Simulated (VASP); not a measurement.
CdF2: transverse stress against strain

CdF2 (fluorite, Fm-3m, 13.810 Å³/atom and stress up to 0.23 GPa in the relaxed cell, cube axes along x, y and z) under an equal strain ε along x and y, with z held. PBE in VASP (plane waves, PAW), 600 eV, 10×10×10 Γ-centred mesh, Gaussian smearing 0.05 eV; ions are relaxed, or left where forces stay under 0.02 eV/Å, within the symmetry of each cell. Against the start cell, which lies near the measured one, the relaxed cell differs by 5.8 % in volume; the values below rest on it. Stress is positive for a compressed cell.

Here s stands for strain and y for stress zz.

| strain (%) | stress zz (GPa) |
|---|---|
| -3.00 | ? |
| -1.50 | 1.76 |
| -1.00 | 1.05 |
| -0.50 | 0.39 |
| 0.00 | -0.23 |
| 0.50 | -0.80 |
| 1.00 | -1.33 |
| 1.50 | -1.83 |

Fit y against s with a straight line, and predict the withheld value at s = -3.00.

Means: s 0, y -0.141. About the means, the sum of products is -8.3600 and the sum of squares of s is 7.0000; the slope is their ratio. Least squares gives y = -0.141 - 1.1943·s. Residuals (row less fit): 0.110, -0.003, -0.066, -0.089, -0.062, 0.005, 0.102; standard error 0.088 (degrees of freedom: 5). The slope gives the elastic constant 2C12 = 119 ± 3 GPa (± standard error of the fit, which holds the terms cut off). At the withheld row, y = -0.141 - 1.1943 × (-3.0) = 3.442 GPa. The calculation gives 4.22 GPa, 0.778 GPa above the prediction (12.9 % of the range of y in the table). The row lies outside the fitted rows, so this is an extrapolation. From the scatter of the fitted rows alone, a prediction at this place has a standard error of 0.137 GPa, so the miss is 5.7 times that.

A polynomial of degree 2 through the 12 other runs of the series gives 4.17 there, so most of the miss is curvature that the fit leaves out. Rows are the converged runs of the series near zero and its far end, less any whose ions stayed unrelaxed beside relaxed ones; series whose fitted rows scatter by over a few per cent of the range, as at a crossing or softening among them, aren't shown in this form. Most that stay on the fit to the last digits aren't either.
